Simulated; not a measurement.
**Migration barriers: O vacancy in alpha Ga2O3, charge state +2**

Consider O vacancy in alpha Ga2O3, charge state +2. Level of theory: PBE, PAW (plane waves to 420 eV).

Cell of 120 host sites held at the relaxed PBE lattice; the Γ point alone; Fermi-Dirac width 0.01 eV, spin-restricted; finite-size errors left in. No zero-point or tunnelling terms. The host's phase is taken as given; its stability against other phases was not computed. The charge state is imposed; whether it is stable for some Fermi level was not computed. Forms of the defect that were not tried may lie lower.

Barriers: single points on a 2×2×2 k-point mesh shifted by half a step along c at the bands' geometries (they differ from the bands' own by a few hundredths of an eV, and are uncertain by about as much).

| Route | Start site over the lowest site run (eV) | Hop (Å) | Forward barrier (eV) | Backward barrier (eV) | Neighbours at the start | Neighbours at the saddle | Saddle order | Forward, on the band's own sampling (eV) |
|---|---|---|---|---|---|---|---|---|
| one O atom jumps into the vacancy from a nearby O site | 0.00 | 2.46 | 0.68 | 0.68 | Ga at 1.97, Ga at 2.03, Ga at 2.05, Ga at 2.13; O at 2.53 Å | 2 Ga at 1.91, 2 Ga at 2.25 Å | not checked, on a symmetry element | 0.66 |
| one O atom jumps into the vacancy from a nearby O site | 0.00 | 2.68 | 1.24 | 1.24 | Ga at 1.90, Ga at 1.95, Ga at 2.08, Ga at 2.28 Å | Ga at 1.87, Ga at 2.11, Ga at 2.40 Å | not checked | 1.22 |
| one O atom jumps into the vacancy from a nearby O site | 0.00 | 2.64 | 1.41 | 1.41 | Ga at 1.93, Ga at 2.01, Ga at 2.05, Ga at 2.21 Å | 2 Ga at 1.76 Å | not checked, on a symmetry element | 1.35 |
| one O atom jumps into the vacancy from a nearby O site | 0.00 | 3.05 | 1.98 | 1.98 | Ga at 1.91, Ga at 1.94, Ga at 2.11, Ga at 2.17 Å | Ga at 1.79, Ga at 2.19 Å | not checked | 1.95 |

Paths come from CI-NEB runs. Of the routes that converged and passed our checks, the lowest saddle point lies 0.68 eV above the lowest of the sites run (one O atom jumps into the vacancy from a nearby O site); other sites, such as split forms, and other routes may lie lower. A band can be held on a symmetry element, so unchecked saddle points there may be too high.
